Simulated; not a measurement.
Base system: Si in the diamond structure (space group Fd-3m, No. 227; a = 5.4703 Å). Axes: x, y, z lie along the cube axes.

Computed with PBE (plane waves to 420 eV, PAW, no spin-orbit coupling).

For the base:

- Band gap: 0.61 eV
- Smallest direct gap: 2.55 eV
- Valence-band top at Γ: 0.00, 0.00, 0.00 eV

Modification: a pure shear with ε_xy = ε_yx = 0.0200, atoms relaxed at fixed cell.

Q: Predict the new band gap.

A: The band gap drops by 0.33 eV to 0.28 eV.

Q: How does this affect the smallest direct gap?

A: The smallest direct gap shrinks by 0.40 eV, from 2.55 eV to 2.15 eV.

Q: What does the calculation give for the valence-band top at Γ after the change?

A: The valence-band top at Γ (three highest levels, from the VBM) becomes 0.00, -0.20, -0.35 eV (base: 0.00, 0.00, 0.00 eV).

Q: How does this affect the largest internal atomic displacement?

A: The largest internal atomic displacement is 0.014 Å.

Q: What happens to the energy relative to the base?

A: The energy grows by 7.6 meV/atom.

The cells carry an imposed strain or load. Whether these cells are dynamically stable was not tested. A zero or small gap of Si under tensor shear ε_xy = +2.00 % can be the functional's error rather than a property of the material.

The program is a quantum-chemistry and plane-wave code.
